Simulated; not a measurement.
Sc_Al in Al3Sc (Pm-3m) (start: the Al site; 32-site cell, 5×5×5 Γ-centred sampling), charge 0. Computed with PBE, PAW (plane waves to 420 eV).

```yaml
total_energy_of_the_defect_cell: -31598.7194 eV
total_energy_of_the_perfect_cell: -30001.0588 eV
"μ(Al) in fcc Al, atoms added −1": -537.5045 eV
"μ(Sc) in hcp Sc, atoms added +1": -2135.8089 eV
"Δμ(Al), Sc-rich": -0.363 eV
"Δμ(Sc), Sc-rich": -0.723 eV
```

Task: Work out the formation energy.

Result: E_f = E(defect) − E(perfect) − Σ n μ = -1597.661 − (-1598.665) = 1.00 eV.
